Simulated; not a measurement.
```
Al
1.0
    2.85838     0.00000     0.00000
   -1.42919     2.47543     0.00000
    0.00000     0.00000    42.11753
Al
18
Direct
  0.00000   0.00000   0.00031
  0.66667   0.33333   0.05603
  0.33333   0.66667   0.11122
  0.00000   0.00000   0.16656
  0.66667   0.33333   0.22174
  0.33333   0.66667   0.27746
  0.66667   0.33333   0.33365
  0.33333   0.66667   0.38937
  0.00000   0.00000   0.44455
  0.66667   0.33333   0.49989
  0.33333   0.66667   0.55508
  0.00000   0.00000   0.61080
  0.33333   0.66667   0.66698
  0.00000   0.00000   0.72270
  0.66667   0.33333   0.77789
  0.33333   0.66667   0.83322
  0.00000   0.00000   0.88841
  0.66667   0.33333   0.94413
```

These are PBE (plane waves to 420 eV, PAW) values and carry that method's errors. Spin–orbit coupling is left out. Its k-point mesh 27×27×3, Fermi–Dirac width 0.1 eV.

Task: Which polytype is this, and how does it compare with the cubic form?

Result: Al 18R (hcccch), stacking ACBACBCBACBABACBAC, hexagonality 33 %, space group R-3m (a stacking that need not occur in nature); +9 meV/atom against 3C, layer spacing over a = 0.8186 (ideal 0.8165; the departure is within numerical error, since the cubic form, which is ideal by symmetry, misses this ratio by as much when relaxed in a layered cell).
